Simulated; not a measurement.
Take Pt in the fcc (Cu type) structure (space group Fm-3m, No. 225; relaxed with 0.1 eV smearing) as the base.

```
CELL_PARAMETERS angstrom
      0.00000     1.98603     1.98603
      1.98603     0.00000     1.98603
      1.98603     1.98603     0.00000
ATOMIC_POSITIONS crystal
  Pt 0.00000 0.00000 0.00000
```

Cartesian axes are those of the cell as printed.

Computed with PBE, scalar-relativistic without spin-orbit coupling.

For the base:

- Pressure: 0.0 GPa
- Shortest interatomic distance: 2.809 Å

Modification: tensile biaxial strain of 1.25 % in the plane normal to [111], as in epitaxy on a mismatched substrate; the out-of-plane cell vector and the atoms relax.

Question: Estimate the effect on the pressure.

Answer: The pressure (mean of the normal stresses, compression positive) goes from zero to -2.4 GPa.

Question: Predict the new energy relative to the base.

Answer: The energy rises by 4.5 meV/atom.

Question: What does the calculation give for the out-of-plane strain after the change?

Answer: The out-of-plane strain amounts to -1.40 %.

Question: What happens to the shortest interatomic distance?

Answer: The shortest interatomic distance drops by 0.0143 Å (2.809 Å → 2.794 Å).

Stability against distortions was not tested. The final runs are not spin-polarised.
